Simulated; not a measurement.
**Ta: strain along the normal**

Ta (bcc, Im-3m, 18.068 Å³/atom and stress up to 0.01 GPa in the relaxed cell) under an equal strain ε in the (001) plane with the normal axis free, as in a coherent film. r2SCAN in a plane-wave DFT program (PAW, default set), 500 eV, 28×28×28 Γ-centred mesh, Fermi-Dirac smearing 0.10 eV.

Here s stands for strain and y for normal strain.

```csv
strain (%),normal strain (%)
-3.00,?
-1.50,1.87
-1.00,1.24
-0.50,0.61
0.00,0.00
0.50,-0.60
1.00,-1.20
1.50,-1.80
```

The 7 complete rows are fitted with a straight line, y against s. Means: s 0, y 0.017. About the means, the sum of products is -8.5500 and the sum of squares of s is 7.0000; the slope is their ratio. Least squares gives y = 0.017 - 1.2214·s. Residuals (row less fit): 0.021, 0.002, -0.018, -0.017, -0.006, 0.004, 0.015; standard error 0.016 (degrees of freedom: 5). The slope, about -1.2, is the elastic response of the normal axis, −2C12/C11 for this plane.

### Question
Predict the withheld y at s = -3.00 from the fit, and compare with the calculation.

### Answer
y = 0.017 - 1.2214 × (-3.0) = 3.681%. The calculation gives 3.90%, 0.219% above the prediction (3.8 % of the range of y in the table once this row is filled in). The row lies outside the fitted rows, so this is an extrapolation. From the scatter of the fitted rows alone, a prediction at this place has a standard error of 0.025%, so the miss is 8.8 times that.

A polynomial of degree 2 through the 12 other runs of the series gives 3.80 there, so a quadratic term closes part of the miss but not all of it. Over the whole series the normal strain grows smoothly faster towards strong compression: the miss is mainly nonlinear elastic response, which a straight line fitted near zero can't follow. In a metal these values are sensitive to mesh and smearing; energies are taken to zero smearing, stresses follow the free energy. Rows are the converged runs of the series near zero and its far end; series whose fitted rows scatter by over a few per cent of the range, as at a crossing or softening among them, aren't shown in this form, nor equations of state whose B0' disagrees with the runs' pressures. Most that stay on the fit to the last digits aren't either.
